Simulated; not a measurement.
Start from TiAl₃ (space group I4/mmm, No. 139).

Space group I4/mmm (No. 139); a = 3.8242 Å, b = 3.8242 Å, c = 8.5606 Å, α = 90.00°, β = 90.00°, γ = 90.00°

| atom | site | symmetry | x | y | z |
|---|---|---|---|---|---|
| Al | 2b | 4/mmm | 0.0000 | 0.0000 | 0.5000 |
| Al | 4d | -4m2 | 0.0000 | 0.5000 | 0.2500 |
| Ti | 2a | 4/mmm | 0.0000 | 0.0000 | 0.0000 |
(The calculation used a cell of 4 atoms; values per cell refer to that cell.)

The other end (x = 1) is Al3Cr (space group I4/mmm, No. 139; ferromagnetic; a model cell, its experimental status unchecked): 14.55 Å³/atom, gap zero; this end may not be an ambient phase.

All numbers come from r2SCAN/PAW, no SOC.

For the base:

```
Property                          Value
-------------------  ------------------
Magnetic state       not spin-polarised
Largest site moment             0.00 μB
```

Modification: Cr replaces 50.0 % of the Ti, ordered in a cell of 8 atoms (starting symmetry Cmmm) and fully relaxed.

Tabulated Pauling electronegativity and covalent radius: Ti 1.54, 1.60 Å; Cr 1.66, 1.39 Å.

Starting cell:

```
CELL_PARAMETERS angstrom
     -1.88940     1.88940    -4.22952
     -1.88940     1.88940     4.22952
      3.77881     3.77881     0.00000
ATOMIC_POSITIONS crystal
  Al 0.50000 0.50000 0.00000
  Al 0.00000 0.00000 0.50000
  Al 0.00000 0.50000 0.25000
  Al 0.50000 0.00000 0.75000
  Al 0.50000 0.00000 0.25000
  Al 0.00000 0.50000 0.75000
  Ti 0.00000 0.00000 0.00000
  Cr 0.50000 0.50000 0.50000
```

Task: Estimate the effect on the magnetic state, largest site moment and mixing energy.

Result: The magnetic state goes from not spin-polarised to ferromagnetic; the largest site moment goes from zero to 2.60 μB; the mixing energy comes out as +0.02 eV/atom (to 0.01 eV only: unlike meshes or grids) (against an end that may be hypothetical).

The magnetic state is the one reached from the starting moments; the real material's order can differ, and small cells can't hold many antiferromagnetic ones. These are small ordered cells, not random alloys; other orderings at the same x differ. Whether these cells are dynamically stable was not tested. Spin-polarised in the final run: TiAl6Cr and Al3Cr; the other runs are not.
